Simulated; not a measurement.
# Cs2AgBiBr6, response to strain

Consider Cs2AgBiBr6 (space group Fm-3m, No. 225).

```xyz
10
Lattice="0.0000 5.7396 5.7396 5.7396 0.0000 5.7396 5.7396 5.7396 0.0000" Properties=species:S:1:pos:R:3 pbc="T T T"
Bi     0.0000     0.0000     0.0000
Ag     5.7396     5.7396     5.7396
Cs     2.8698     2.8698     2.8698
Cs     8.6093     8.6093     8.6093
Br     5.7396     2.8852     5.7396
Br     8.5939     5.7396     5.7396
Br     5.7396     8.5939     5.7396
Br     2.8852     5.7396     5.7396
Br     5.7396     5.7396     2.8852
Br     5.7396     5.7396     8.5939
```

Cartesian axes are those of the cell as printed.

Strains are applied to the cell and any free atomic positions relax; under biaxial strain the out-of-plane vector relaxes too.

The values are results of PBE, PAW, 420 eV (scalar-relativistic without spin-orbit coupling), not measurements.

```csv
change,band gap,ratio −ε⊥/ε∥,smallest direct gap
base,1.33 eV,–,2.30 eV
"biaxial strain +0.63 %, plane normal [111], relaxed out of plane",1.32 eV,–,2.28 eV
"biaxial strain +1.25 %, plane normal [111], relaxed out of plane",1.31 eV,[?],[?]
"biaxial strain +1.88 %, plane normal [111], relaxed out of plane",1.31 eV,1.09,2.23 eV
"biaxial strain +2.50 %, plane normal [111], relaxed out of plane",1.31 eV,1.07,2.21 eV
```

Q: Fill in the withheld entries from the trend.

A: 
- biaxial strain +1.25 %, plane normal [111], relaxed out of plane, ratio −ε⊥/ε∥: 1.11
- biaxial strain +1.25 %, plane normal [111], relaxed out of plane, smallest direct gap: 2.26 eV

With Bi present, leaving out spin-orbit coupling can change the band edges. Stability against distortions was not tested.
